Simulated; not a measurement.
**Response to strain in KBr**

The reference is KBr in the rock salt structure (space group Fm-3m, No. 225; a = 6.705 Å). Axes: x, y, z lie along the cube axes.

Strains are applied to the cell and any free atomic positions relax; under biaxial strain the out-of-plane vector relaxes too.

All numbers come from PBE/PAW, spin-orbit coupling left out.

Candidates:
(a) biaxial strain −2.50 %, plane normal [111], relaxed out of plane
(b) biaxial strain +1.67 %, plane normal [111], relaxed out of plane
(c) biaxial strain −1.67 %, plane normal [111], relaxed out of plane
(d) biaxial strain +0.83 %, plane normal [111], relaxed out of plane
(e) biaxial strain +2.50 %, plane normal [111], relaxed out of plane

Question: Order them by out-of-plane strain, highest first.

Answer: (a) biaxial strain −2.50 %, plane normal [111], relaxed out of plane (+2.40 %), (c) biaxial strain −1.67 %, plane normal [111], relaxed out of plane (+1.61 %), (d) biaxial strain +0.83 %, plane normal [111], relaxed out of plane (-0.81 %), (b) biaxial strain +1.67 %, plane normal [111], relaxed out of plane (-1.65 %), (e) biaxial strain +2.50 %, plane normal [111], relaxed out of plane (-2.49 %)

Whether these cells are dynamically stable was not tested.
